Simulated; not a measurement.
Starting structure for a constructed model of the (0001) surface of hcp Ti, a layer of Ta in place of the third plane (bottom of the slab: a bare face, its two planes held).

```xyz
6
Lattice="2.9386 0.0000 0.0000 -1.4693 2.5449 0.0000 0.0000 0.0000 28.0000" Properties=species:S:1:pos:R:3 pbc="T T T"
Ti     1.4693     0.8483     8.1256
Ti     0.0000     1.6966    10.4514
Ti     1.4693     0.8483    12.7771
Ta     0.0000     1.6966    15.1629
Ti     1.4693     0.8483    17.5486
Ti     0.0000     1.6966    19.8744
```

Computed with PBE (plane waves to 420 eV, PAW).

Model: 6-atom slab, 11.7 Å thick at the start, 15x15x1 mesh, Fermi-Dirac 0.1 eV, dipole correction, 2 atoms held, the rest relaxed; held to the start's symmetry, so lower structures may exist; no spin, no spin-orbit, no U. Held atoms (counted from 1): 1, 2.

Problem. Which atoms move most when this structure relaxes, how far, and what energy is gained?

Solution. the energy falls by 0.055 eV. In PBE it is, or lies within 0.01 eV a 1x1 cell of, the lowest of the 2 structures of its composition computed so far; larger cells were not tried. Moves over a fifth of the largest (Å, atoms counted from 1):

```tsv
atom	Δx	Δy	Δz
Ti5	0.00	0.00	0.16
Ta4	0.00	0.00	0.08
```

Path of the relaxation:

| step | E − E_final (eV) | largest force component (eV/Å) |
|---|---|---|
| 1 | 0.055 | 0.688 |
| 2 | 0.017 | 0.470 |
| 3 | 0.000 | 0.022 |
| 4 | 0.000 | 0.022 |
| 5 | 0.000 | 0.010 |
